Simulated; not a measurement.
F on the 1x1 (100) surface of monoclinic HfO2 (cut with top plane 2 O), one in a 1x1 cell, started at the site 'bridge O-O (span 5.2 Å)'

Host crystal: monoclinic HfO2, with a band gap (PBE, scalar-relativistic without spin-orbit coupling).

Method: r2SCAN, at the PBE geometry and the start's symmetry (plane waves to 500 eV, PAW).

Set-up: 25 atoms, 9.3 Å thick at the start under the adsorbate (thin: gaps and levels are the slab's own); mesh 4x4x1; 0.01 eV smearing; dipole correction on; single point; no symmetry held, on the structure that PBE left; spin-polarised, ending with about 1.0 μB a cell, a value that depends on the mesh; orders that need a larger cell were not tried, no spin-orbit, no U, no dispersion correction. The slab shows no gap over 0.04 eV on its mesh. The program's check for a lower electronic state was not made. At the end it is bonded to Hf. In PBE it is, or lies within 0.03 eV of, the lowest of the starts that converged; the order may differ at this level.

```json
{
 "adsorption energy against ½ F2(g) at the same level": "-1.94 eV",
 "work_function_of_the_top_face": "9.08 eV",
 "change_of_the_step_from_the_bottom_to_the_top_vacuum_level_against_the_clean_slab": "1.52 eV",
 "height of the binding atom over the mean of the host atoms within 0.3 Å of the top one": "0.510 Å",
 "nearest_host_atoms_of_the_binding_atom": "Hf at 1.91 Å, O at 2.80 Å, O at 2.83 Å",
 "caution": "the clean host was not checked against rearrangement in a larger or rattled cell",
 "note": "in the relaxation the adsorbate left its starting site by 1.1 Å",
 "cost": "about 14 core-minutes (a rough figure)"
}
```

A negative adsorption energy means that the adsorbate is more stable on the surface than in its reference.
